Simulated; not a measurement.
# epsilon TaN (1 0 0) on diamond (1 1 1) (film strained to the substrate, started from cuts of the bulks and a machine-learned relaxation; slabs C112 and Ta18N18, both on their formulas)

A periodic stack without vacuum, epsilon TaN (1 0 0) on diamond (1 1 1) (film strained to the substrate, started from cuts of the bulks and a machine-learned relaxation; slabs C112 and Ta18N18, both on their formulas): substrate slab C112, film Ta18N18, surface cells [[-2, 4], [-2, 0]] and [[0, 3], [-1, 0]], film strained by -3.4 and -0.2 %, outermost planes C/C and NTa/NTa as cut, which need not be the usual terminations.

The start was prepared with a machine-learned potential, and the result is one local minimum, with the in-plane cell held and forces under 0.04 eV/Å; the film can end far from its bulk form.

Calculation: PBE (plane waves to 420 eV, PAW). Scalar-relativistic, without spin–orbit coupling; the runs are not spin-polarised; PBE gaps are too small against experiment. Its k-point mesh 3×5×1, Fermi–Dirac width 0.05 eV.

- interface area: 44.2 Å²
- period: 25.41 Å
- heights between the nearest atoms of the two slabs at the two interfaces: 0.54 and 0.10 Å
- C–Ta contacts across the interfaces within 1.22 times the sum of covalent radii: 24, mean 2.49 Å
- C–N contacts across the interfaces within 1.22 times the sum of covalent radii: 3, mean 1.41 Å
- hole barrier (PBE, at the middle of a substrate layer that carries a field): 0.48 eV
- electron barrier (PBE, at the middle of a substrate layer that carries a field): 3.64 eV
- slope of the mean potential energy in the substrate: +2.5 MV/cm × e

```
CELL_PARAMETERS angstrom
      8.74777     0.00257     0.11118
      0.00117     5.04666    -0.20903
      1.78490    -2.96244    25.58177
ATOMIC_POSITIONS crystal
  C  0.06017 0.61218 0.03207
  C  0.59164 0.72960 0.04190
  C  0.79370 0.56440 0.03551
  C  0.05968 0.34564 0.03603
  C  0.37257 0.42197 0.04110
  C  0.49600 0.54965 0.01044
  C  0.75694 0.84485 0.03648
  C  0.38767 0.14345 0.03586
  C  0.06410 0.77323 0.09062
  C  0.55809 0.78631 0.09962
  C  0.80821 0.53901 0.09489
  C  0.06179 0.29015 0.09154
  C  0.31634 0.53917 0.09693
  C  0.56738 0.28483 0.09949
  C  0.80227 0.01362 0.09459
  C  0.32033 0.05446 0.09194
  C  0.88641 0.29321 0.11086
  C  0.39519 0.30896 0.11948
  C  0.63799 0.05065 0.11958
  C  0.89131 0.79644 0.11511
  C  0.14342 0.04934 0.10798
  C  0.38933 0.80915 0.11488
  C  0.63993 0.55168 0.11896
  C  0.14212 0.55198 0.11535
  C  0.87512 0.34576 0.17462
  C  0.37686 0.35206 0.17856
  C  0.62588 0.09951 0.17901
  C  0.87749 0.84812 0.17601
  C  0.12706 0.09864 0.17357
  C  0.37459 0.85454 0.17673
  C  0.62682 0.60147 0.17861
  C  0.12663 0.59994 0.17581
  C  0.70586 0.86606 0.19818
  C  0.20387 0.86758 0.19584
  C  0.45434 0.61930 0.19782
  C  0.70512 0.36555 0.19773
  C  0.95490 0.61324 0.19570
  C  0.20436 0.36522 0.19614
  C  0.45407 0.11713 0.19841
  C  0.95566 0.11465 0.19494
  C  0.69119 0.91428 0.25855
  C  0.18927 0.91531 0.25715
  C  0.43984 0.66619 0.25830
  C  0.69099 0.41433 0.25834
  C  0.93997 0.66270 0.25715
  C  0.18918 0.41346 0.25728
  C  0.43965 0.16431 0.25863
  C  0.94063 0.16421 0.25684
  C  0.51858 0.43063 0.27847
  C  0.01828 0.42992 0.27754
  C  0.26762 0.18063 0.27795
  C  0.51901 0.93077 0.27874
  C  0.76931 0.18052 0.27825
  C  0.01824 0.93035 0.27731
  C  0.26800 0.68066 0.27762
  C  0.76926 0.68012 0.27852
  C  0.50395 0.47797 0.33930
  C  0.00359 0.47887 0.33856
  C  0.25311 0.22880 0.33865
  C  0.50446 0.97826 0.33935
  C  0.75441 0.22894 0.33915
  C  0.00351 0.97948 0.33850
  C  0.25362 0.72873 0.33853
  C  0.75450 0.72846 0.33941
  C  0.33258 0.99547 0.35872
  C  0.83249 0.99637 0.35942
  C  0.08239 0.74531 0.35852
  C  0.33163 0.49356 0.35903
  C  0.58308 0.74285 0.35965
  C  0.83263 0.49414 0.35958
  C  0.08134 0.24616 0.35895
  C  0.58262 0.24429 0.35969
  C  0.31803 0.04381 0.41917
  C  0.81772 0.04493 0.42044
  C  0.06809 0.79521 0.41910
  C  0.31644 0.54156 0.42000
  C  0.56813 0.78912 0.42055
  C  0.81837 0.54259 0.42075
  C  0.06679 0.29612 0.42007
  C  0.56799 0.29092 0.42098
  C  0.14406 0.56252 0.44023
  C  0.64789 0.55360 0.44181
  C  0.89614 0.31214 0.44211
  C  0.14721 0.06232 0.43876
  C  0.39607 0.30818 0.44099
  C  0.64603 0.05512 0.44077
  C  0.89724 0.81105 0.43920
  C  0.39489 0.80679 0.43865
  C  0.12837 0.61594 0.50268
  C  0.63390 0.59765 0.50450
  C  0.88197 0.36321 0.50618
  C  0.13467 0.11655 0.49871
  C  0.37907 0.35788 0.50450
  C  0.63085 0.09404 0.50152
  C  0.88405 0.86244 0.49842
  C  0.37925 0.85033 0.49765
  C  0.96971 0.12636 0.52119
  C  0.45838 0.10800 0.52122
  C  0.71470 0.86512 0.52147
  C  0.95544 0.64659 0.52347
  C  0.20757 0.87958 0.51969
  C  0.46066 0.62363 0.52044
  C  0.70930 0.34951 0.52620
  C  0.20697 0.38337 0.52091
  C  0.00140 0.09167 0.58074
  C  0.42646 0.02880 0.57634
  C  0.74419 0.94501 0.58041
  C  0.91192 0.82642 0.58221
  C  0.16495 0.98260 0.57919
  C  0.43914 0.75488 0.57610
  C  0.70759 0.26159 0.58539
  C  0.28641 0.13347 0.60446
  Ta 0.93097 0.20357 0.70101
  Ta 0.26129 0.20859 0.70477
  Ta 0.59749 0.21138 0.70153
  Ta 0.10638 0.66271 0.63601
  Ta 0.44306 0.66089 0.65035
  Ta 0.77908 0.64699 0.64353
  Ta 0.08026 0.75073 0.76331
  Ta 0.41452 0.75057 0.76393
  Ta 0.75019 0.74783 0.76252
  N  0.91359 0.44865 0.77355
  N  0.24351 0.45520 0.77588
  N  0.58026 0.45147 0.77376
  N  0.96472 0.31393 0.62568
  N  0.27354 0.37625 0.63522
  N  0.60474 0.35404 0.62760
  N  0.93231 0.80233 0.70138
  N  0.25484 0.80544 0.70362
  N  0.60141 0.81461 0.70416
  Ta 0.88478 0.84098 0.88444
  Ta 0.22024 0.83669 0.88201
  Ta 0.55534 0.81539 0.87651
  Ta 0.06619 0.30326 0.82667
  Ta 0.39929 0.29563 0.82440
  Ta 0.73474 0.30276 0.82608
  Ta 0.03046 0.32039 0.95619
  Ta 0.39918 0.30103 0.94488
  Ta 0.66593 0.18697 0.00650
  N  0.86058 0.06916 0.95543
  N  0.20979 0.07089 0.94989
  N  0.56486 0.03456 0.94293
  N  0.90332 0.98468 0.81358
  N  0.23364 0.98389 0.81250
  N  0.57268 0.98448 0.81032
  N  0.89154 0.45260 0.88521
  N  0.22166 0.44752 0.88848
  N  0.54821 0.43097 0.88240
```
